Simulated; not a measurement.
# Effect of uniaxial strain ε_zz = +1.80 % on SrTiO3

The reference is SrTiO3 in the cubic perovskite structure (space group Pm-3m, No. 221; a = 3.9364 Å). Axes: x, y, z lie along the cube axes.

Perturbation: uniaxial strain ε_zz = +1.80 %, all other strain components held at zero; the atoms relax in the strained cell.

All numbers come from PBE (plane waves to 420 eV, PAW, without spin-orbit coupling). Settings: 8×8×8 k-points, 0.05 eV Fermi–Dirac smearing.

The volume per atom rises by 0.22 Å³ to 12.42 Å³ and the space group goes from Pm-3m (No. 221) to P4/mmm (No. 123). The shortest interatomic distance stays 1.968 Å and the energy goes up by 3.6 meV/atom. The pressure (mean of the normal stresses, compression positive) shrinks by 2.844 GPa, from 0.01 GPa to -2.84 GPa and the band gap drops by 0.07 eV, from 1.84 eV to 1.77 eV. The gap character comes out as indirect, A → Γ and the smallest direct gap drops by 0.04 eV (2.20 eV → 2.16 eV). The stress (xx, yy, zz, yz, xz, xy; compression positive) amounts to (-1.70, -1.70, -5.12, 0.00, 0.00, 0.00) GPa.

Final structure:

```
CELL_PARAMETERS angstrom
      3.93642     0.00000     0.00000
      0.00000     3.93642     0.00000
      0.00000     0.00000     4.00727
ATOMIC_POSITIONS crystal
  Sr 0.00000 0.00000 0.00000
  Ti 0.50000 0.50000 0.50000
  O  0.50000 0.00000 0.50000
  O  0.00000 0.50000 0.50000
  O  0.50000 0.50000 0.00000
```

Whether these cells are dynamically stable was not tested. The final runs are not spin-polarised. Many cubic perovskites are stable only at high temperature; tilts and polar distortions were not tested. Labels are those of the standard path for the cell's own space group.

The program is a quantum-chemistry and plane-wave code.
